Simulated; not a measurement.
Pressure series in NaNbO3

Base system: NaNbO3 in the cubic perovskite structure (space group Pm-3m, No. 221; a model cell).

```yaml
crystal:
  lattice:
    - [3.94835, 0.00000, 0.00000]
    - [0.00000, 3.94835, 0.00000]
    - [0.00000, 0.00000, 3.94835]
  atoms:
    - { symbol: Na, position: [0.00000, 0.00000, 0.00000] }
    - { symbol: Nb, position: [0.50000, 0.50000, 0.50000] }
    - { symbol: O, position: [0.00000, 0.50000, 0.50000] }
    - { symbol: O, position: [0.50000, 0.50000, 0.00000] }
    - { symbol: O, position: [0.50000, 0.00000, 0.50000] }
```

Cell and atoms are relaxed at each pressure.

The values are results of r2SCAN, no SOC, not measurements.

```csv
change,lattice parameter a,band gap
base,3.948 Å,2.09 eV
pressure −2 GPa,3.962 Å,2.06 eV
pressure −1 GPa,3.955 Å,2.07 eV
pressure 1.8 GPa,3.937 Å,2.11 eV
pressure 4.2 GPa,3.922 Å,2.14 eV
pressure 9 GPa,3.894 Å,2.19 eV
pressure 18 GPa,3.849 Å,2.28 eV
pressure 30 GPa,3.797 Å,2.38 eV
pressure 45 GPa,3.743 Å,2.48 eV
pressure 60 GPa,3.697 Å,2.57 eV
```

Load acts through the strain it causes; cell and atoms are relaxed under it. Stability against distortions was not tested. Competing high-pressure phases were not computed. Many cubic perovskites are stable only at high temperature; tilts and polar distortions were not tested.
